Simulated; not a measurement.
Start from BeSe in the zinc blende structure (space group F-43m, No. 216; a = 5.129 Å).

Perturbation: cell and atoms relaxed at a pressure of 7.5 GPa.

Levels (PAW): PBEsol (420 eV, spin-orbit coupling left out); r2SCAN (500 eV, no spin-orbit coupling).

The geometry is relaxed with PBEsol.

- PBEsol width of the top valence band = 3.79 eV
- PBEsol band gap = 2.28 eV
- PBEsol electron mass = 0.81 mₑ along k, 0.25 mₑ across (at X)

With r2SCAN at the same geometry, the width of the top valence band rises by 0.02 eV, from 3.79 eV to 3.81 eV; the band gap grows by 0.619 eV, from 2.28 eV to 2.89 eV; the electron mass goes from 0.81 mₑ along k, 0.25 mₑ across (at X) to 0.80 mₑ along k, 0.25 mₑ across (at X).

Single points use the geometry relaxed with PBEsol. Their cutoffs differ, which shifts pressures a little. Load acts through the strain it causes; cell and atoms are relaxed under it. Masses are band curvatures over ±0.01 Å⁻¹ around the edge. Along k means along the line from Γ to the band edge. Whether these cells are dynamically stable was not tested. No other phases were tried under pressure.
